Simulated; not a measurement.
The parent structure is CsPbCl3 in the cubic perovskite structure (space group Pm-3m, No. 221; a = 5.736 Å). Axes: x, y, z lie along the cube axes.

All numbers come from PBE (plane waves to 420 eV, PAW, without spin-orbit coupling).

Before the change:

| Quantity | Result |
|---|---|
| Band gap | 2.21 eV |

Modification: the cell is stretched by 5.30 % along y with no lateral relaxation; the atoms relax in the strained cell.

Q: Predict the new energy relative to the base, stress and band gap.

A: The energy grows by 13 meV/atom; the stress (xx, yy, zz, yz, xz, xy; compression positive) is (-0.39, -1.89, -0.39, 0.00, 0.00, 0.00) GPa; the band gap decreases by 0.05 eV to 2.16 eV.

Spin-orbit coupling, missing from the scalar runs, can matter with Pb. No phonon test of stability was made. Many cubic perovskites are stable only at high temperature; tilts and polar distortions were not tested. This is not the structure that CsPbCl3 has at room temperature and ambient pressure.

The program is a first-principles code.
